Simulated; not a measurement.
**LiCl, response to strain**

Base system: LiCl in the rock salt structure (space group Fm-3m, No. 225; a = 5.0642 Å). Axes: x, y, z lie along the cube axes.

Strains are applied to the cell and any free atomic positions relax; under biaxial strain the out-of-plane vector relaxes too.

The values are results of PBEsol, without spin-orbit coupling, not measurements.

Notes on the quantities. energy relative to the base: free energy F.

```tsv
biaxial strain, plane normal [111], relaxed out of plane (%)	energy relative to the base (meV/atom)
0	0.0
0.42	0.1
0.83	?
1.25	1.2
1.67	2.1
2.08	3.2
2.5	4.6
```

Question: Fit ΔE = Aε² + Bε³ (ε in %) to the rows shown and predict the withheld row.

Answer: Least squares on the printed values gives A = 0.783 and B = -0.019 meV/atom (largest residual 0.0 meV/atom); this predicts 0.5 meV/atom, and the run gives 0.5 meV/atom, in agreement.

Whether these cells are dynamically stable was not tested.
